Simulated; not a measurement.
Convergence study of the plane-wave cutoff for InAs (R3m, 2 atoms in the cell)

```
InAs
1.0
    0.00000     3.02091     3.02091
    3.02091     0.00000     3.02091
    3.02091     3.02091     0.00000
In As
1 1
Direct
  0.00478   0.00478   0.00478
  0.25000   0.25000   0.25000
```

Method of the run: LDA (PW92), default PAW files made with PBE (plane waves).

Base settings: basis.ecutwfc = 30.9 Ry; kpoints.mp_grid.grid = 7 7 7; hamiltonian.xc = lda; hamiltonian.pseudopotentials = {kind: paw} (the program's default PAW files); scf.occupations.method = fermi_dirac; scf.occupations.width = 0.0037 Ry.

The second cell is the first with its lattice scaled by 0.98.

The mesh stays at the base's, so the ladder's end is converged at best in this setting alone.

The first pressure column holds the program's estimate of the finite-basis (Pulay) stress, which hides part of the cutoff error; the other is without it.

Only quantities that move along the ladder and can be compared are tabulated.

The count of work is k-points × plane waves × bands × iterations; it is no time. 

The starting cell has typed, rounded lattice constants, without a prior relaxation at this level. Its lattice was rescaled by up to half a per cent. One atom was moved a little off its site on purpose. The run gives no clean gap (levels at the Fermi energy touch, overlap or are partly filled at this smearing), which alone does not show that the compound is a metal.

Steps (basis.ecutwfc): 10.7 Ry; 12.5 Ry; 14 Ry; 15.4 Ry; 16.9 Ry; 18.4 Ry; 21.7 Ry; 24.6 Ry; 27.9 Ry; 30.9 Ry; 33.8 Ry; 37.1 Ry; 41.5 Ry; 46.3 Ry; 54 Ry; 61.7 Ry; 74.2 Ry.

**Question.** What is the coarsest basis.ecutwfc that holds the pressure within 0.1 GPa of the last step, with all finer ones?

**Answer.** 24.6 Ry, at 0.19 of the last step's count of work; the step before is off by 0.13 GPa.

**Question.** What is the coarsest basis.ecutwfc that holds the energy of the compressed cell less the first within 1 meV/atom of the last step, with all finer ones?

**Answer.** 21.7 Ry, at 0.15 of the last step's count of work; the step before is off by 29 meV/atom.

**Question.** What is the coarsest basis.ecutwfc that holds the forces within 0.01 eV/Å of the last step, with all finer ones?

**Answer.** 21.7 Ry, at 0.15 of the last step's count of work; the step before is off by 0.014 eV/Å.

| basis.ecutwfc | free energy less the last step's (meV/atom) | energy of the compressed cell less the first (meV/atom) | pressure (GPa) | pressure without the Pulay estimate (GPa) | largest difference of a force vector from the last step's (eV/Å) | count of work / last |
|---|---|---|---|---|---|---|
| 10.7 Ry | 45292.26 | 63.02 | 10.49 | -879.22 | 0.526 | 0.076 |
| 12.5 Ry | 19157.13 | -143.43 | -3.78 | -451.85 | 0.351 | 0.094 |
| 14 Ry | 8978.75 | 185.97 | -3.24 | -247.72 | 0.129 | 0.11 |
| 15.4 Ry | 4341.06 | 47.87 | 1.35 | -138.95 | 0.019 | 0.099 |
| 16.9 Ry | 1918.16 | 18.44 | -0.53 | -72.20 | 0.093 | 0.12 |
| 18.4 Ry | 803.83 | -13.58 | -0.93 | -35.40 | 0.014 | 0.15 |
| 21.7 Ry | 92.55 | 16.00 | -0.25 | -5.78 | 0.008 | 0.15 |
| 24.6 Ry | 10.42 | 16.35 | -0.32 | -1.04 | 0.000 | 0.19 |
| 27.9 Ry | 2.27 | 15.70 | -0.37 | -0.43 | 0.000 | 0.23 |
| 30.9 Ry | 1.33 | 15.66 | -0.38 | -0.40 | 0.000 | 0.27 |
| 33.8 Ry | 0.84 | 15.64 | -0.38 | -0.39 | 0.000 | 0.31 |
| 37.1 Ry | 0.58 | 15.63 | -0.38 | -0.39 | 0.000 | 0.35 |
| 41.5 Ry | 0.33 | 15.63 | -0.38 | -0.39 | 0.000 | 0.42 |
| 46.3 Ry | 0.12 | 15.62 | -0.38 | -0.39 | 0.000 | 0.50 |
| 54 Ry | 0.05 | 15.62 | -0.38 | -0.38 | 0.000 | 0.61 |
| 61.7 Ry | 0.02 | 15.62 | -0.38 | -0.38 | 0.000 | 0.76 |
| 74.2 Ry | 0.00 | 15.62 | -0.38 | -0.38 | 0.000 | 1.0 |

The energy difference between the two cells stays within 1 meV/atom of the last step's from 21.7 Ry on, the total only from 33.8 Ry on: much of the error is common to both cells and cancels.

At the lowest cutoff the pressure without the Pulay estimate lies 879 GPa under the last step's, the usual sign of Pulay stress in an incomplete plane-wave basis.

Keys are those of the program.
